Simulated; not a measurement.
Take ZnS in the wurtzite structure (space group P6_3mc, No. 186; a = 3.845 Å, c = 6.306 Å) as the base. Axes: x lies along a and z along c of the hexagonal cell.

One thing is altered: the cell is stretched by 3.33 % along y with no lateral relaxation, atoms relaxed at fixed cell.

The values are results of DFT with PBE, PAW potentials and a 420 eV plane-wave cutoff, without spin-orbit coupling, not measurements.

Question: Give the band edges at the high-symmetry points of the new zone, measured from its valence-band maximum.

Answer: 
```csv
point,valence edge (eV),conduction edge (eV)
Γ,0.00,1.90
Y,-0.73,3.82
C₀,-1.92,4.46
Σ₀,-1.92,4.46
Z,-0.42,3.25
A₀,-1.21,4.43
E₀,-1.21,4.43
T,-1.39,3.59
S,-0.92,3.46
R,-1.47,3.47
```

The gap is 1.90 eV, direct at Γ.

The cells carry an imposed strain or load. No phonon test of stability was made. Labels are those of the standard path for the cell's own space group.
